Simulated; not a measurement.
Stackings of ZnSe, each relaxed in full; most need not occur in nature. Hexagonality is the share of layers with hexagonal neighbours. Left out are stackings that lost their coordination; one stacking stands for each hexagonality.

Levels used, each named beside its values: PBE (plane waves to 420 eV, PAW); HSE06 (plane waves to 420 eV, PAW). Geometries and values that name no level are of the first. No spin–orbit coupling; PBE gaps are too small against experiment. HSE06 ran on meshes of its own (6×6×1, 6×6×6); its edges and gaps are taken over the mesh and over extra points off it, mostly where PBE has its edges.

| polytype (h, c layers) | hexagonality (%) | energy over the cubic stacking (meV/atom) |
|---|---|---|
| 3C (c) | 0 | 0.0 |
| 7H (hcccchc) | 28.60 | withheld |
| 5H (hccch) | 40.00 | 1.8 |
| 8H (hcchchhc) | 50.00 | 2.3 |
| 7H (hccchhh) | 57.10 | 2.6 |
| 6H (hchhhc) | 66.70 | 3.0 |

Question: Fit y = a + b x to the rows shown by least squares, with x the second column and y the third, and predict the withheld row.

Answer: The fit gives a = 0.00 and b = 0.0453, with a root-mean-square miss of 0.02 on the rows shown. At x = 28.60 it predicts 1.3; the run gives 1.3, a miss of 0.0.
